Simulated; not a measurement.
Band offset of AlAs/GaAs (001) on AlAs by the potential line-up, from a (001) superlattice of 5 double layers of AlAs and 15 of GaAs (both in the zinc blende type), in-plane lattice that of AlAs; the cell holds Al5As20Ga15. Offsets are the edge of GaAs less that of AlAs.

Values marked by level come from PBE (plane waves to 420 eV, PAW); HSE06 (plane waves to 420 eV, PAW). Geometries and values that name no level are of the first. No spin–orbit coupling; PBE gaps are too small against experiment. Its k-point mesh 8×8×1, Fermi–Dirac width 0.01 eV. HSE06 ran on meshes of its own (5×5×4); its edges and gaps are taken over the mesh and over extra points off it, mostly where PBE has its edges.

| quantity (eV) | AlAs | GaAs |
|---|---|---|
| valence edge over the bulk's mean potential (HSE06) | 0.611 | 1.219 |
| conduction edge over the same (HSE06) | 2.743 | 2.251 |

In the superlattice the mean electrostatic potential energy in GaAs lies -0.102 eV against that in AlAs (PBE).

Q: Work out the offsets and the type of alignment.

A: Valence: 1.219 − (0.611) + (-0.102) = +0.506 eV. Conduction: 2.251 − (2.743) + (-0.102) = -0.594 eV. The junction is type I (straddling).
